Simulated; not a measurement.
Cell and atoms of amorphous Al$_{30}$O$_{48}$H$_{6}$: The frame is taken from the quench, at a set temperature of 300 K (mean kinetic temperature of the stretch 410 K), run with the CHGNet potential and a short-range wall. O atoms were pushed apart under 1.9 Å during the dynamics, to hinder bonds among them. The volume is set by the preparation, not predicted. It is a model cell: composition and starting density were chosen by hand, and all elements were melted together. The stretch lasted under a few ps.

```
CELL_PARAMETERS angstrom
      9.55513     0.00000     0.00000
      0.00000     9.55513     0.00000
      0.00000     0.00000     9.55513
ATOMIC_POSITIONS crystal
  Al 0.29206 0.47107 0.67106
  Al 0.07146 0.90547 0.74716
  Al 0.98572 0.89114 0.24194
  Al 0.14974 0.57670 0.17148
  Al 0.57957 0.59768 0.85789
  Al 0.42501 0.07207 0.11526
  Al 0.80676 0.10925 0.14864
  Al 0.56362 0.29098 0.69967
  Al 0.01519 0.18437 0.61095
  Al 0.54820 0.76270 0.57310
  Al 0.06241 0.61673 0.62360
  Al 0.79464 0.99325 0.46902
  Al 0.09624 0.09595 0.00183
  Al 0.83240 0.71750 0.07823
  Al 0.64626 0.91614 0.98102
  Al 0.49117 0.02069 0.45236
  Al 0.80264 0.10386 0.79791
  Al 0.15674 0.12403 0.29098
  Al 0.62702 0.58326 0.28733
  Al 0.21503 0.80575 0.43866
  Al 0.07278 0.38371 0.86607
  Al 0.63461 0.28926 0.01845
  Al 0.75944 0.56046 0.59454
  Al 0.35363 0.83211 0.90138
  Al 0.16296 0.37350 0.43745
  Al 0.66004 0.28671 0.42027
  Al 0.44857 0.57092 0.07317
  Al 0.91426 0.43965 0.16703
  Al 0.28006 0.17124 0.74886
  Al 0.41044 0.33571 0.23022
  O  0.90525 0.89321 0.80419
  O  0.57445 0.40279 0.29363
  O  0.75738 0.13376 0.35910
  O  0.85971 0.08453 0.62076
  O  0.59644 0.48115 0.99625
  O  0.23525 0.08490 0.12211
  O  0.91981 0.11394 0.94825
  O  0.68287 0.73203 0.96481
  O  0.01749 0.72912 0.13383
  O  0.79239 0.57918 0.19128
  O  0.89997 0.62088 0.73067
  O  0.69092 0.26863 0.83683
  O  0.23815 0.30409 0.62414
  O  0.44542 0.15067 0.77962
  O  0.39061 0.85012 0.47182
  O  0.46775 0.45422 0.72887
  O  0.42393 0.83288 0.72924
  O  0.05555 0.22356 0.43547
  O  0.04695 0.47031 0.29070
  O  0.45810 0.25791 0.06701
  O  0.18402 0.23206 0.89732
  O  0.50720 0.68443 0.20665
  O  0.18824 0.91646 0.89910
  O  0.15289 0.05414 0.67116
  O  0.20355 0.53918 0.52241
  O  0.30421 0.47271 0.14346
  O  0.03541 0.48030 0.02578
  O  0.24249 0.70486 0.27393
  O  0.64199 0.99962 0.81075
  O  0.71581 0.38176 0.57851
  O  0.28127 0.27374 0.33448
  O  0.40557 0.66108 0.92126
  O  0.45714 0.91360 0.02585
  O  0.79214 0.29884 0.13408
  O  0.47202 0.07336 0.28728
  O  0.63385 0.92435 0.51835
  O  0.62206 0.63818 0.45826
  O  0.13367 0.79035 0.60978
  O  0.90629 0.86355 0.40250
  O  0.98236 0.31825 0.72561
  O  0.16159 0.53107 0.78203
  O  0.14503 0.94843 0.35986
  O  0.53023 0.19382 0.52564
  O  0.64226 0.08470 0.06796
  O  0.92086 0.57423 0.50101
  O  0.64678 0.65777 0.70090
  O  0.81179 0.90008 0.13380
  O  0.99055 0.08502 0.19167
  H  0.54691 0.05085 0.80074
  H  0.94767 0.55328 0.40658
  H  0.35257 0.70638 0.25600
  H  0.36159 0.87726 0.66358
  H  0.84685 0.82214 0.75298
  H  0.88511 0.58138 0.82851
```

All values below come from PBE, scalar-relativistic without spin-orbit coupling (plane waves to 420 eV, PAW). Sampling: the zone centre alone; Fermi-Dirac width 0.02 eV; no spin polarisation.

Q: What static pressure (without the ions' kinetic part) does the frame have on this sampling and cutoff?

A: 5.53 GPa

Q: List the forces that the calculation returns.

A: 
```json
[
 {"atom": "Al1", "Fx": "1.58", "Fy": "-0.51", "Fz": "1.28"},
 {"atom": "Al2", "Fx": "3.17", "Fy": "0.31", "Fz": "-0.59"},
 {"atom": "Al3", "Fx": "0.01", "Fy": "0.13", "Fz": "0.60"},
 {"atom": "Al4", "Fx": "-1.09", "Fy": "0.80", "Fz": "-0.54"},
 {"atom": "Al5", "Fx": "-0.70", "Fy": "0.59", "Fz": "-1.36"},
 {"atom": "Al6", "Fx": "0.66", "Fy": "0.40", "Fz": "-0.47"},
 {"atom": "Al7", "Fx": "0.83", "Fy": "-0.86", "Fz": "1.03"},
 {"atom": "Al8", "Fx": "-0.32", "Fy": "-0.43", "Fz": "-0.68"},
 {"atom": "Al9", "Fx": "1.24", "Fy": "-0.05", "Fz": "-0.53"},
 {"atom": "Al10", "Fx": "-0.27", "Fy": "1.42", "Fz": "-0.04"},
 {"atom": "Al11", "Fx": "-0.53", "Fy": "-0.79", "Fz": "1.64"},
 {"atom": "Al12", "Fx": "1.11", "Fy": "-0.98", "Fz": "-0.04"},
 {"atom": "Al13", "Fx": "0.52", "Fy": "-0.48", "Fz": "-0.27"},
 {"atom": "Al14", "Fx": "0.36", "Fy": "2.06", "Fz": "0.72"},
 {"atom": "Al15", "Fx": "-0.36", "Fy": "0.46", "Fz": "1.06"},
 {"atom": "Al16", "Fx": "-0.03", "Fy": "-0.09", "Fz": "0.23"},
 {"atom": "Al17", "Fx": "-0.43", "Fy": "0.63", "Fz": "1.09"},
 {"atom": "Al18", "Fx": "-0.36", "Fy": "-0.59", "Fz": "1.19"},
 {"atom": "Al19", "Fx": "0.97", "Fy": "0.42", "Fz": "0.61"},
 {"atom": "Al20", "Fx": "0.88", "Fy": "0.41", "Fz": "-0.37"},
 {"atom": "Al21", "Fx": "1.05", "Fy": "0.28", "Fz": "-0.11"},
 {"atom": "Al22", "Fx": "0.23", "Fy": "-0.20", "Fz": "-1.07"},
 {"atom": "Al23", "Fx": "-0.20", "Fy": "-0.24", "Fz": "-0.87"},
 {"atom": "Al24", "Fx": "-0.83", "Fy": "0.88", "Fz": "0.04"},
 {"atom": "Al25", "Fx": "-0.25", "Fy": "-0.40", "Fz": "-0.01"},
 {"atom": "Al26", "Fx": "-0.02", "Fy": "-1.56", "Fz": "1.14"},
 {"atom": "Al27", "Fx": "-0.72", "Fy": "0.26", "Fz": "0.64"},
 {"atom": "Al28", "Fx": "-1.01", "Fy": "-1.16", "Fz": "-0.99"},
 {"atom": "Al29", "Fx": "-3.25", "Fy": "0.34", "Fz": "-0.54"},
 {"atom": "Al30", "Fx": "-0.25", "Fy": "-0.49", "Fz": "-1.49"},
 {"atom": "O31", "Fx": "-2.33", "Fy": "-1.35", "Fz": "-0.18"},
 {"atom": "O32", "Fx": "-0.21", "Fy": "-0.59", "Fz": "0.80"},
 {"atom": "O33", "Fx": "-0.25", "Fy": "1.33", "Fz": "-1.43"},
 {"atom": "O34", "Fx": "0.04", "Fy": "0.19", "Fz": "0.05"},
 {"atom": "O35", "Fx": "-0.30", "Fy": "-0.90", "Fz": "0.68"},
 {"atom": "O36", "Fx": "0.76", "Fy": "0.16", "Fz": "0.62"},
 {"atom": "O37", "Fx": "-0.51", "Fy": "0.15", "Fz": "-0.73"},
 {"atom": "O38", "Fx": "1.00", "Fy": "-0.15", "Fz": "-0.51"},
 {"atom": "O39", "Fx": "0.07", "Fy": "0.13", "Fz": "-0.10"},
 {"atom": "O40", "Fx": "-0.62", "Fy": "-0.51", "Fz": "0.91"},
 {"atom": "O41", "Fx": "-0.39", "Fy": "-0.99", "Fz": "2.19"},
 {"atom": "O42", "Fx": "0.52", "Fy": "-0.47", "Fz": "-0.02"},
 {"atom": "O43", "Fx": "0.72", "Fy": "-0.18", "Fz": "-0.80"},
 {"atom": "O44", "Fx": "2.03", "Fy": "0.16", "Fz": "0.02"},
 {"atom": "O45", "Fx": "0.84", "Fy": "0.15", "Fz": "0.88"},
 {"atom": "O46", "Fx": "-0.16", "Fy": "0.08", "Fz": "0.00"},
 {"atom": "O47", "Fx": "0.47", "Fy": "-0.37", "Fz": "-0.63"},
 {"atom": "O48", "Fx": "-0.75", "Fy": "-0.23", "Fz": "-0.14"},
 {"atom": "O49", "Fx": "0.69", "Fy": "-0.62", "Fz": "0.84"},
 {"atom": "O50", "Fx": "-0.66", "Fy": "-0.04", "Fz": "1.16"},
 {"atom": "O51", "Fx": "-0.73", "Fy": "0.41", "Fz": "0.77"},
 {"atom": "O52", "Fx": "-1.24", "Fy": "-0.59", "Fz": "-1.01"},
 {"atom": "O53", "Fx": "-0.99", "Fy": "-0.16", "Fz": "-0.12"},
 {"atom": "O54", "Fx": "-1.13", "Fy": "0.96", "Fz": "-0.24"},
 {"atom": "O55", "Fx": "0.42", "Fy": "0.44", "Fz": "-1.53"},
 {"atom": "O56", "Fx": "1.24", "Fy": "0.73", "Fz": "-0.28"},
 {"atom": "O57", "Fx": "-1.10", "Fy": "-0.88", "Fz": "0.01"},
 {"atom": "O58", "Fx": "1.22", "Fy": "-0.01", "Fz": "0.69"},
 {"atom": "O59", "Fx": "1.96", "Fy": "-1.63", "Fz": "0.36"},
 {"atom": "O60", "Fx": "-0.89", "Fy": "-0.61", "Fz": "-1.14"},
 {"atom": "O61", "Fx": "-0.76", "Fy": "-0.04", "Fz": "0.29"},
 {"atom": "O62", "Fx": "0.20", "Fy": "-1.24", "Fz": "0.28"},
 {"atom": "O63", "Fx": "0.11", "Fy": "-0.04", "Fz": "-0.69"},
 {"atom": "O64", "Fx": "0.60", "Fy": "1.01", "Fz": "-0.20"},
 {"atom": "O65", "Fx": "-0.63", "Fy": "0.40", "Fz": "-0.34"},
 {"atom": "O66", "Fx": "-0.15", "Fy": "-0.80", "Fz": "0.60"},
 {"atom": "O67", "Fx": "1.21", "Fy": "-0.71", "Fz": "0.07"},
 {"atom": "O68", "Fx": "-0.88", "Fy": "-1.22", "Fz": "0.45"},
 {"atom": "O69", "Fx": "-1.38", "Fy": "0.32", "Fz": "0.57"},
 {"atom": "O70", "Fx": "-1.27", "Fy": "0.20", "Fz": "0.15"},
 {"atom": "O71", "Fx": "-0.48", "Fy": "0.66", "Fz": "-0.05"},
 {"atom": "O72", "Fx": "-0.01", "Fy": "1.26", "Fz": "-1.41"},
 {"atom": "O73", "Fx": "0.37", "Fy": "0.74", "Fz": "0.47"},
 {"atom": "O74", "Fx": "0.60", "Fy": "1.16", "Fz": "-0.26"},
 {"atom": "O75", "Fx": "0.38", "Fy": "0.37", "Fz": "0.44"},
 {"atom": "O76", "Fx": "-0.75", "Fy": "1.11", "Fz": "0.61"},
 {"atom": "O77", "Fx": "-0.30", "Fy": "-0.57", "Fz": "-0.63"},
 {"atom": "O78", "Fx": "1.13", "Fy": "-0.15", "Fz": "-0.25"},
 {"atom": "H79", "Fx": "-0.09", "Fy": "0.60", "Fz": "-0.17"},
 {"atom": "H80", "Fx": "0.25", "Fy": "-0.14", "Fz": "-1.13"},
 {"atom": "H81", "Fx": "-0.76", "Fy": "0.00", "Fz": "0.40"},
 {"atom": "H82", "Fx": "-0.43", "Fy": "0.33", "Fz": "-0.45"},
 {"atom": "H83", "Fx": "0.68", "Fy": "0.66", "Fz": "0.74"},
 {"atom": "H84", "Fx": "0.68", "Fy": "0.93", "Fz": "-1.94"}
]
```
(forces in eV/Å)
